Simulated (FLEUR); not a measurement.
# FLEUR on Nd3Mg (Pm-3m, 4 atoms in the cell)

A self-consistent loop that failed, and attempts to fix it. Method: DFT, PBEsol, all-electron FLAPW (FLEUR), scalar-relativistic valence.

Input:

```xml
<?xml version="1.0" encoding="UTF-8" standalone="no"?>
<fleurInput fleurInputVersion="0.39">
   <comment>
      Nd3Mg FLAPW                                                                                         
   </comment>
   <calculationSetup>
      <cutoffs Kmax="3.8" Gmax="15.2" GmaxXC="15.2" numbands="0"/>
      <scfLoop itmax="60" minDistance="0.00001" maxIterBroyd="99" imix="Anderson" alpha="0.05" precondParam="0.0" spinf="2.0"/>
      <coreElectrons ctail="T" frcor="F" kcrel="0" coretail_lmax="0"/>
      <xcFunctional name="PBEs" relativisticCorrections="F"/>
      <magnetism jspins="2"/>
      <soc l_soc="F" theta="0.0" phi="0.0" spav="F"/>
      <expertModes spex="0" secvar="F"/>
      <geometryOptimization l_f="T" forcealpha="1.0" forcemix="BFGS" epsdisp="0.00001" epsforce="0.00001"/>
      <ldaU l_linMix="F" mixParam="0.05" spinf="1.0"/>
   </calculationSetup>
   <cell>
      <bzIntegration valenceElectrons="52.0" mode="gauss" fermiSmearingEnergy="0.00183747">
         <kPointListSelection listName="default-1"/>
         <!-- k-points included here -->
         <xi:include xmlns:xi="http://www.w3.org/2001/XInclude" href="kpts.xml"> </xi:include>
      </bzIntegration>
      <!-- symmetry operations included here -->
      <xi:include xmlns:xi="http://www.w3.org/2001/XInclude" href="sym.xml"> </xi:include>
      <bulkLattice scale="1.0">
         <bravaisMatrix>
            <row-1>    9.3190615512667989     0.0000000000000000     0.0000000000000000</row-1>
            <row-2>    0.0000000000000000     9.3190615512667989     0.0000000000000000</row-2>
            <row-3>    0.0000000000000000     0.0000000000000000     9.3190615512667989</row-3>
         </bravaisMatrix>
      </bulkLattice>
   </cell>
   <atomSpecies>
      <species name="Neodymium 3.000" element="Nd" atomicNumber="60">
         <mtSphere radius="2.63" gridPoints="925" logIncrement="0.014"/>
         <atomicCutoffs lmax="10" lnonsphr="8"/>
         <electronConfig flipSpins="F">
            <coreConfig>(1s1/2) (2s1/2) (2p1/2) (2p3/2) (3s1/2) (3p1/2) (3p3/2) (4s1/2) (3d3/2) (3d5/2) (4p1/2) (4p3/2) (4d3/2) (4d5/2)</coreConfig>
            <valenceConfig>(5s1/2) (5p1/2) (5p3/2) (6s1/2) (4f5/2) (4f7/2)</valenceConfig>
            <stateOccupation state="(4f5/2)" spinUp="1.2142857142857" spinDown="0.5"/>
            <stateOccupation state="(4f7/2)" spinUp="2.2857142857143" spinDown="0.0"/>
         </electronConfig>
         <energyParameters s="6" p="6" d="5" f="4"/>
         <lo type="SCLO" l="0" n="5" eDeriv="0"/>
         <lo type="SCLO" l="1" n="5" eDeriv="0"/>
      </species>
      <species name="Magnesium (Mg)" element="Mg" atomicNumber="12">
         <mtSphere radius="2.63" gridPoints="925" logIncrement="0.013"/>
         <atomicCutoffs lmax="10" lnonsphr="8"/>
         <electronConfig flipSpins="F">
            <coreConfig>(1s1/2)</coreConfig>
            <valenceConfig>(2s1/2) (2p1/2) (2p3/2) (3s1/2)</valenceConfig>
         </electronConfig>
         <energyParameters s="3" p="3" d="3" f="4"/>
         <lo type="SCLO" l="0" n="2" eDeriv="0"/>
         <lo type="SCLO" l="1" n="2" eDeriv="0"/>
      </species>
   </atomSpecies>
   <atomGroups>
      <atomGroup species="Neodymium 3.000">
         <relPos label="                   1">1.000/2.000 1.000/2.000 .0000000000</relPos>
         <relPos label="                   2">.0000000000 1.000/2.000 1.000/2.000</relPos>
         <relPos label="                   3">1.000/2.000 .0000000000 1.000/2.000</relPos>
         <force calculate="T" relaxXYZ="TTT"/>
      </atomGroup>
      <atomGroup species="Magnesium (Mg)">
         <relPos label="                   4">.0000000000 .0000000000 .0000000000</relPos>
         <force calculate="T" relaxXYZ="TTT"/>
      </atomGroup>
   </atomGroups>
   <output dos="F" band="F" slice="F">
      <checks vchk="F" cdinf="F"/>
      <bandDOS minEnergy="-.5*Htr" maxEnergy="0.5*Htr" sigma="0.015" storeEVData="T"/>
      <vacuumDOS vacdos="F" integ="F" star="F" nstars="0" locx1="0.0" locy1="0.0" locx2="0.0" locy2="0.0" nstm="0" tworkf="0.0"/>
      <unfoldingBand unfoldBand="F" supercellX="1" supercellY="1" supercellZ="1"/>
      <plotting iplot="0" polar="F">
         <plot TwoD="T" vec1="  1.0  0.0  0.0" vec2="  0.0  1.0  0.0" vec3="  0.0  0.0  1.0" zero="  0.0  0.0  0.0" file="plot"/>
      </plotting>
      <chargeDensitySlicing numkpt="0" minEigenval="0.0" maxEigenval="0.0" nnne="0" pallst="F"/>
      <specialOutput eonly="F"/>
      <magneticCircularDichroism mcd="F" energyLo="-10.0" energyUp="0.0"/>
   </output>
  <!-- We include the file relax.xml here to enable relaxations (see documentation) -->
  <xi:include xmlns:xi="http://www.w3.org/2001/XInclude" href="relax.xml"> <xi:fallback/> </xi:include>
</fleurInput>

<!--
Command line when calling inpgen (only for documentation purposes):
inpgen -f inp.txt

Initial (original) inpgen input (only for documentation purposes):
Nd3Mg FLAPW
&input film=f /
4.9314350000 0.0000000000 0.0000000000
0.0000000000 4.9314350000 0.0000000000
0.0000000000 0.0000000000 4.9314350000
1.8897261246
1.0 1.0 1.0

4
60 0.5000000000 0.5000000000 0.0000000000 : 3.00
60 0.0000000000 0.5000000000 0.5000000000 : 3.00
60 0.5000000000 0.0000000000 0.5000000000 : 3.00
12 0.0000000000 0.0000000000 0.0000000000 : 0.00

&comp jspins=2 /
&exco xctyp='PBEs' /
&kpt div1=5 div2=5 div3=5 /
&end /
-->
```

The program printed (abridged):

```
 Iteration:     1   Distance:      69.45783328 me/bohr^3
 Iteration:     2   Distance:      36.68275834 me/bohr^3
 Iteration:     3   Distance:      41.66903650 me/bohr^3
 Iteration:     4   Distance:      16.46040586 me/bohr^3
 Iteration:     5   Distance:      16.61901038 me/bohr^3
   [... 51 lines left out ...]
 Iteration:    57   Distance:       0.03729680 me/bohr^3
 Iteration:    58   Distance:       0.01672333 me/bohr^3
 Iteration:    59   Distance:       0.01724900 me/bohr^3
 Iteration:    60   Distance:       0.00662907 me/bohr^3
 Run finished successfully
 Stop message:
   all done

[file out, last iteration]
             iter=     60
[...]
          total density-effective poten   -4.9249279822E+04
          total charge density-energy d   -6.7513838820E+02
 Updated energy parameters for spin:           1
 Updated energy parameters for spin:           2
[...]
 fermi energy and band-weighting factors:

[...]
FERMIE:
   [... lines left out ...]
          first approx. to ef    (T=0)  :   0.329493 htr   (energy of the highest occ. eigenvalue)
          total moment                 =    12.69035
 Direct bandgap for spin            1 :    1.3439270804265213E-003  Htr
 Direct bandgap for spin            2 :    9.3612588516093775E-003  Htr
 ---->    free energy=                    -29079.5640720295 htr
   [... lines left out ...]
SPIN-2 FORCE FOR ATOM TYPE=  2  X=  0.000   Y=  0.000   Z=  0.000      FX_SP = 0.000000 FY_SP = 0.000000 FZ_SP = 0.000000
 ***** TOTAL FORCES ON ATOMS *****
 TOTAL FORCE FOR ATOM TYPE=  1  X=  4.660   Y=  4.660   Z=  0.000
                       FX_TOT= 0.000000 FY_TOT= 0.000000 FZ_TOT= 0.000000
 TOTAL FORCE FOR ATOM TYPE=  2  X=  0.000   Y=  0.000   Z=  0.000
                       FX_TOT= 0.000000 FY_TOT= 0.000000 FZ_TOT= 0.000000
No new postions, force convergence required= 0.00001; max force distance= 0.00000
---->    distance of charge densities for spin  1                 it=   60:     0.006537 me/bohr**3
---->    distance of charge densities for spin  2                 it=   60:     0.000771 me/bohr**3
---->    distance of charge densities for it=   60:     0.006536 me/bohr**3
---->    distance of spin densities for it=   60:     0.006629 me/bohr**3
GENERALIZED ANDERSON MIXING: alpha=   0.05000 History-length=59
     ******* it= 60  is completed********
```

Which changes of the SCF settings fix it?

One answer among several that fit: Convergence came with: precondParam: 0 → 1.

```tsv
change	ending	iterations	energy (eV/atom)	net moment (μB/atom)
precondParam: 0 → 1	converged	60	-197823.7740	3.24
```

The converged run is not in the state that the first run was nearing: it ends at -791295.10 eV and 12.95 μB per cell, against -791295.25 eV and 12.69 μB after the first run's 60 iterations. So the change brings convergence, but to a higher state, and its energy isn't that of the ground state. The first run was still closing in when it reached its iteration limit. Both runs started ferromagnetic, without a Hubbard U on the 4f shell.

The starting cell comes from a database of computed structures (which also holds hypothetical and non-ambient phases and stackings), without a prior relaxation at this level. Its lattice was rescaled by a random factor within 2.5 % of one. Spin-orbit coupling is off.
